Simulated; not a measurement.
BAs: biaxial strain +3.00 %, plane normal [001], relaxed out of plane

The parent structure is BAs in the zinc blende structure (space group F-43m, No. 216; a = 4.768 Å). Axes: x, y, z lie along the cube axes.

Now apply this change: tensile biaxial strain of 3.00 % in the plane normal to [001], as in epitaxy on a mismatched substrate; the out-of-plane cell vector and the atoms relax.

Level of theory: Kohn–Sham DFT with the PBEsol functional, run with PAW and 420 eV plane waves, no spin-orbit coupling. Settings: 12×12×12 k-points, 0.05 eV Fermi–Dirac smearing.

```tsv
quantity	base	changed	shift
volume per atom	13.55 Å³	14.15 Å³	+0.60 Å³
space group	F-43m (No. 216)	I-4m2 (No. 119)	–
shortest interatomic distance	2.065 Å	2.096 Å	+0.031 Å
energy relative to the base (free energy F)	0 meV/atom	+22 meV/atom	+22 meV/atom
pressure (mean of the normal stresses, compression positive)	0.00 GPa	-5.58 GPa	-5.58 GPa
band gap	1.08 eV	0.48 eV	-0.60 eV
gap character	–	indirect, Γ → k = (0, 0, 0.417) in the run's primitive reciprocal basis	–
smallest direct gap	3.25 eV	2.75 eV	-0.50 eV
electron mass	1.1 mₑ along k, 0.21 mₑ across (off the special points)	1.0 mₑ along k, 0.22 mₑ across (off the special points)	–
hole mass	–	0.21 mₑ (at Γ)	–
valence-band top at Γ (three highest levels, from the VBM)	0.00, 0.00, 0.00 eV	0.00, -0.41, -0.41 eV	–
out-of-plane strain	–	-1.57 %	–
ratio −ε⊥/ε∥	–	0.52	–
mean in-plane stress (compression positive)	–	-8.4 GPa	–
```

Final structure (turned so that z lies along the plane normal):

```yaml
crystal:
  lattice:
    - [3.47255, 0.00000, 0.00000]
    - [0.00000, 3.47255, 0.00000]
    - [1.73628, -1.73628, 2.34662]
  atoms:
    - { symbol: B, position: [0.00000, 0.00000, 0.00000] }
    - { symbol: As, position: [0.75000, 0.75000, 0.50000] }
```

Cost of the whole job for the changed cell (relaxation, final SCF and bands): roughly 23 core-seconds.

Effective masses come from finite differences of ±0.01 Å⁻¹. Along k means along the line from Γ to the band edge. No phonon test of stability was made. Labels are those of the standard path for the cell's own space group.
